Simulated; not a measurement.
# A computed series for SiC: response to strain

Take SiC in the zinc blende structure (space group F-43m, No. 216; a = 4.3563 Å) as the base. Axes: x, y, z lie along the cube axes.

Strains are applied to the cell and any free atomic positions relax; under biaxial strain the out-of-plane vector relaxes too.

The values are results of Kohn–Sham DFT with the r2SCAN functional, run with PAW and 500 eV plane waves, scalar-relativistic without spin-orbit coupling, not measurements.

```tsv
variant	gap character	electron mass	hole mass	band gap	smallest direct gap
base	indirect, Γ → X	0.64 mₑ along k, 0.23 mₑ across (at X)	0.35, 0.57, 0.57 mₑ (at Γ)	1.71 eV	5.05 eV
biaxial strain +0.61 %, plane normal [001], relaxed out of plane	indirect, Γ → M	0.63 mₑ along k, 0.23 mₑ across (at X)	0.35 mₑ out of plane, 0.57 mₑ in plane (at Γ)	1.61 eV	5.02 eV
isotropic strain −4.37 %	indirect, Γ → X	0.61 mₑ along k, 0.22 mₑ across (at X)	0.42, 0.59, 0.59 mₑ (at Γ)	1.61 eV	5.20 eV
isotropic strain −1.24 %	indirect, Γ → X	0.63 mₑ along k, 0.22 mₑ across (at X)	0.37, 0.58, 0.58 mₑ (at Γ)	1.69 eV	5.09 eV
isotropic strain +5.41 %	indirect, Γ → X	?	?	?	?
```

Problem. Complete the table.

Solution. 
- isotropic strain +5.41 %, electron mass: 0.71 mₑ along k, 0.24 mₑ across (at X)
- isotropic strain +5.41 %, hole mass: 0.28, 0.56, 0.56 mₑ (at Γ)
- isotropic strain +5.41 %, band gap: 1.80 eV
- isotropic strain +5.41 %, smallest direct gap: 4.82 eV

Masses are band curvatures over ±0.01 Å⁻¹ around the edge. Along k means along the line from Γ to the band edge. The three hole masses of each cubic cell belong to the three bands that meet at Γ, all taken along a cube axis; they differ in other directions. Whether these cells are dynamically stable was not tested. k-point labels follow each cell's own Brillouin zone.
